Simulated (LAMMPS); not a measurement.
LAMMPS 22 Jul 2025 runs on several systems. Levels: (1) classical MD, EAM (Cu_mishin1.eam.alloy); (2) classical MD, AIREBO (CH.airebo); (3) classical MD, EAM (W_zhou.eam.alloy); (4) classical MD, EAM (Finnis-Sinclair form) (Al_mm.eam.fs). Common settings: task = MD, nve, shape (slab and sphere leave vacuum in the box) = bulk, neighbor skin = 2 Å, neigh_modify = every 1 delay 0 check yes, thermo = 100, newton = on (default), atom_modify sort (bins of 2 Å where set) = 1000 (default), comm_style = brick (default).

It runs on a single node (Arm Neoverse V2, 96 cores on 1 socket, no SMT, 1 L3 cache group; 94 cores' worth of CPU time may be used).

Wall times, medians of two to five repeats, each run alone on the node (launch to exit). Processes are pinned to neighbouring cores unless said otherwise. The times hold for this build (PyPI wheel: MPICH, OPENMP and OPT packages). Scratch files lie in a memory file system. A preparatory run goes ahead and isn't timed.

```csv
job,system,level,potential,replicate,temperature,steps,timestep,on 4 cores,wall time,to run on 32 cores as
A,"Cu, 32000 atoms",(1),"EAM, Cu_mishin1.eam.alloy",20×20×20,800 K,2000,2 fs,4 ranks,21 s,32 ranks
B,"C, 21952 atoms",(2),"AIREBO, CH.airebo",14×14×14,800 K,200,0.5 fs,4 ranks,31 s,32 ranks
C,"W, 128000 atoms",(3),"EAM, W_zhou.eam.alloy",40×40×40,800 K,500,2 fs,4 ranks,42 s,32 ranks
D,"Al, 2048 atoms",(4),"EAM (Finnis-Sinclair form), Al_mm.eam.fs",8×8×8,600 K,10000,2 fs,4 ranks,9.0 s,32 ranks
```

Question: Which of these jobs makes the best use of 32 cores, and which the worst? (Efficiency counted from 4 cores.)

Answer: Best first: C (92 %, 5.8 s), B (87 %, 4.4 s), A (85 %, 3.1 s), D (54 %, 2.1 s). Within 8 % of each other: C and B; B and A.
